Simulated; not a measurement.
Starting geometry of a relaxation of a model of amorphous Si$_{20}$B$_{10}$N$_{30}$, as a machine-learned potential (CHGNet) left it. It is a model cell: composition and starting density were chosen by hand, and all elements were melted together. Formal charges leave 20 electrons over.

```yaml
crystal:
  lattice:
    - [9.10240, 0.00000, 0.00000]
    - [0.00000, 9.10240, 0.00000]
    - [0.00000, 0.00000, 9.10240]
  atoms:
    - { symbol: Si, position: [0.85961, 0.95363, 0.94650] }
    - { symbol: Si, position: [0.93278, 0.70465, 0.41816] }
    - { symbol: Si, position: [0.79638, 0.16504, 0.41959] }
    - { symbol: Si, position: [0.09441, 0.49379, 0.94180] }
    - { symbol: Si, position: [0.41032, 0.63089, 0.02480] }
    - { symbol: Si, position: [0.33864, 0.41085, 0.16388] }
    - { symbol: Si, position: [0.46562, 0.16651, 0.97001] }
    - { symbol: Si, position: [0.10073, 0.17006, 0.32228] }
    - { symbol: Si, position: [0.06933, 0.76838, 0.73784] }
    - { symbol: Si, position: [0.56290, 0.87966, 0.08438] }
    - { symbol: Si, position: [0.77076, 0.42984, 0.23559] }
    - { symbol: Si, position: [0.64057, 0.55209, 0.92266] }
    - { symbol: Si, position: [0.88209, 0.50901, 0.69657] }
    - { symbol: Si, position: [0.15514, 0.17224, 0.04570] }
    - { symbol: Si, position: [0.49173, 0.40566, 0.78441] }
    - { symbol: Si, position: [0.93898, 0.61142, 0.11063] }
    - { symbol: Si, position: [0.73480, 0.79674, 0.76459] }
    - { symbol: Si, position: [0.72280, 0.84163, 0.42164] }
    - { symbol: Si, position: [0.30442, 0.06581, 0.56950] }
    - { symbol: Si, position: [0.28831, 0.90026, 0.85115] }
    - { symbol: B, position: [0.58196, 0.20134, 0.17741] }
    - { symbol: B, position: [0.48222, 0.69049, 0.32072] }
    - { symbol: B, position: [0.56678, 0.28631, 0.54239] }
    - { symbol: B, position: [0.90680, 0.41545, 0.39366] }
    - { symbol: B, position: [0.72326, 0.21680, 0.77744] }
    - { symbol: B, position: [0.98354, 0.91324, 0.13641] }
    - { symbol: B, position: [0.01823, 0.94714, 0.48154] }
    - { symbol: B, position: [0.48288, 0.81194, 0.59268] }
    - { symbol: B, position: [0.41565, 0.53980, 0.51911] }
    - { symbol: B, position: [0.92664, 0.25227, 0.86193] }
    - { symbol: N, position: [0.73155, 0.60988, 0.76441] }
    - { symbol: N, position: [0.70748, 0.24359, 0.26436] }
    - { symbol: N, position: [0.86111, 0.98711, 0.42902] }
    - { symbol: N, position: [0.05513, 0.29671, 0.94086] }
    - { symbol: N, position: [0.41314, 0.58489, 0.22492] }
    - { symbol: N, position: [0.37189, 0.90225, 0.66744] }
    - { symbol: N, position: [0.56422, 0.22868, 0.81863] }
    - { symbol: N, position: [0.76362, 0.53077, 0.07475] }
    - { symbol: N, position: [0.48158, 0.30309, 0.10748] }
    - { symbol: N, position: [0.55669, 0.06348, 0.10299] }
    - { symbol: N, position: [0.91512, 0.85737, 0.79112] }
    - { symbol: N, position: [0.39444, 0.81450, 0.99853] }
    - { symbol: N, position: [0.68117, 0.19688, 0.56655] }
    - { symbol: N, position: [0.04675, 0.57484, 0.77484] }
    - { symbol: N, position: [0.27057, 0.50258, 0.00467] }
    - { symbol: N, position: [0.49983, 0.42078, 0.57836] }
    - { symbol: N, position: [0.99034, 0.76385, 0.21624] }
    - { symbol: N, position: [0.69203, 0.85675, 0.94527] }
    - { symbol: N, position: [0.29074, 0.09171, 0.93246] }
    - { symbol: N, position: [0.05052, 0.80092, 0.53362] }
    - { symbol: N, position: [0.95961, 0.26636, 0.40726] }
    - { symbol: N, position: [0.84087, 0.34120, 0.76230] }
    - { symbol: N, position: [0.06216, 0.04998, 0.16478] }
    - { symbol: N, position: [0.58360, 0.80708, 0.27147] }
    - { symbol: N, position: [0.63740, 0.84939, 0.60235] }
    - { symbol: N, position: [0.14331, 0.04928, 0.46118] }
    - { symbol: N, position: [0.44400, 0.68485, 0.48522] }
    - { symbol: N, position: [0.92257, 0.52921, 0.50182] }
    - { symbol: N, position: [0.20969, 0.27661, 0.20886] }
    - { symbol: N, position: [0.83067, 0.12552, 0.87257] }
```

The numbers are results of PBE, scalar-relativistic without spin-orbit coupling (plane waves to 420 eV, PAW), not measurements. Sampling: the zone centre alone; Fermi-Dirac width 0.02 eV; no spin polarisation. The cell may change its shape at fixed volume.

Cut-offs for bonds: Si-Si 2.60 Å, Si-B 2.28 Å, Si-N 2.22 Å, B-B 1.97 Å, B-N 1.84 Å, N-N 1.70 Å. Two cations that share two anions don't count as bonded, nor two that share one unless they lie closer than Si-Si 2.38 Å, Si-B 2.09 Å, B-B 1.80 Å.

What does the relaxation do?

The energy falls by 113 meV/atom in 43 steps, and the largest force component goes from 2.30 to 0.011 eV/Å. The calculation finished and met its thresholds. Stress components of up to 4.6 GPa stay. Mean coordination at one set of cut-offs (Si and B count bonded Si and B neighbours as well as N): Si 3.75 to 3.95, B 2.80 to 3.20, N 2.97 to 3.10. A later run seeded with moments lost them.

How do the atoms move (Å, apart from the cell's own change and a common shift)?


```csv
atom,dx,dy,dz
Si19,-0.53,-1.47,-0.82
Si11,-0.77,0.32,0.20
N32,-0.60,0.13,0.48
N35,0.67,-0.36,-0.01
B23,0.42,-0.01,-0.50
B29,0.34,-0.13,0.39
N46,0.27,-0.22,-0.39
Si16,-0.01,-0.36,0.36
B24,0.04,0.34,-0.26
Si15,0.20,-0.13,-0.35
N51,-0.11,0.21,-0.33
N36,-0.18,-0.31,-0.04
N56,-0.20,0.19,0.24
B27,-0.21,0.26,0.14
N43,0.27,0.10,0.13
Si5,0.25,-0.04,-0.16
N44,-0.01,0.23,0.16
Si12,0.11,-0.20,-0.15
B22,0.21,-0.14,0.09
N52,-0.08,0.21,0.15
Si9,-0.09,0.18,0.17
N50,0.02,0.23,0.10
B21,-0.20,-0.05,0.08
N47,-0.20,0.00,0.07
N41,-0.09,0.17,-0.07
N37,-0.07,-0.12,-0.15
N45,0.07,0.15,0.11
N57,0.10,-0.17,0.03
N39,-0.07,-0.08,-0.16
B30,-0.04,0.14,0.11
B25,0.04,0.03,-0.18
N31,0.10,0.14,-0.05
Si4,0.01,0.03,0.17
N55,-0.14,0.08,-0.03
N38,-0.05,-0.15,0.04
N33,-0.11,0.12,-0.03
Si3,0.08,0.13,0.05
Si13,0.03,0.15,0.00
N58,0.09,0.12,0.01
N59,0.13,-0.05,0.07
Si8,-0.09,0.11,0.02
Si6,0.11,-0.08,-0.01
Si7,-0.01,-0.07,-0.12
B28,-0.10,-0.08,-0.04
Si2,0.03,0.12,0.05
N54,0.11,-0.06,0.05
N60,0.01,0.11,0.05
N34,0.08,0.08,0.02
Si18,0.01,0.04,0.11
Si17,-0.07,0.09,0.00
N48,-0.03,0.09,-0.01
N42,0.08,-0.04,0.04
N49,-0.02,-0.08,-0.02
Si1,-0.01,0.08,0.00
Si14,0.07,-0.04,0.01
N53,0.01,0.02,0.07
N40,0.06,0.01,0.04
Si10,0.05,0.03,0.02
B26,-0.02,0.01,0.05
Si20,0.04,0.00,0.01
```
